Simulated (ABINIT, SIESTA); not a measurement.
An ABINIT input for a self-consistent single point of Hf (P1, 4 atoms in the cell) (DFT, LDA (PW92), plane waves, norm-conserving pseudopotentials (PseudoDojo nc-sr-04 LDA standard)):

```
# Hf, PseudoDojo nc-sr-04 LDA standard
pp_dirpath "./"
pseudos "Hf.upf"
acell 3*1.0 Angstrom
rprim
         3.1821620000    0.0000000000    0.0000000000
        -1.5910810000    2.7558330000    0.0000000000
         0.0000000000    0.0000000000   10.2386280000
natom 4
ntypat 1
znucl 72
typat 1 1 1 1
xcart
         0.0308749268    0.0063687301   10.1620942557
        -0.0012760470    0.0066746275    5.0933897939
         0.0084931904    1.8470143933    2.6039697820
         1.5529921119    0.8957752492    7.7371161684
      Angstrom
ecut 29
ixc 7
occopt 3
tsmear 0.00183747
nband 31
kptopt 1
ngkpt 7 7 2
nshiftk 1
shiftk 0 0 0
nstep 100
toldfe 1.0e-09
prtwf 0
prtden 0
prtvol 1
enunit 1
```

Question: Translate this input to SIESTA.

Answer: One input that does it (others would too):

```
# files in the folder: Hf.psml (PseudoDojo LDA standard)
SystemName  Hf
SystemLabel siesta

NumberOfAtoms                4
NumberOfSpecies              1
%block ChemicalSpeciesLabel
  1 72 Hf
%endblock ChemicalSpeciesLabel
LatticeConstant              1.0 Ang
%block LatticeVectors
     3.182162000    0.000000000    0.000000000
    -1.591081000    2.755833000    0.000000000
     0.000000000    0.000000000   10.238628000
%endblock LatticeVectors
AtomicCoordinatesFormat      Ang
%block AtomicCoordinatesAndAtomicSpecies
     0.030874927    0.006368730   -0.076533744  1
    -0.001276047    0.006674628    5.093389794  1
     0.008493190    1.847014393    2.603969782  1
     1.552992112    0.895775249    7.737116168  1
%endblock AtomicCoordinatesAndAtomicSpecies

XC.functional                LDA
XC.authors                   PW92
PAO.BasisSize                TZP
PAO.EnergyShift              0.005 Ry
MeshCutoff                   300 Ry
%block kgrid.MonkhorstPack
    7   0   0  0.0
    0   7   0  0.0
    0   0   2  0.0
%endblock kgrid.MonkhorstPack
OccupationFunction           FD
ElectronicTemperature        0.05 eV

MaxSCFIterations             150
SCF.Mixer.Method             Broyden
SCF.Mixer.Weight             0.25
SCF.Mixer.History            6
SCF.DM.Tolerance             1.0E-05
Diag.ParallelOverK           true
WriteForces                  true
Charge.Mulliken              end
```

Basis settings and potentials, where a program has them, do not carry over. This input uses DFT, LDA PW92, numerical atomic orbitals TZP, PseudoDojo LDA standard norm-conserving potentials (rewritten from UPF to PSML). LDA parametrisations can differ slightly between programs.

The starting cell was generated: these elements placed on a structure prototype, without a prior relaxation; it need not be a known phase or ordering of this composition. Its atoms were displaced at random from the sites of space group no. 194.
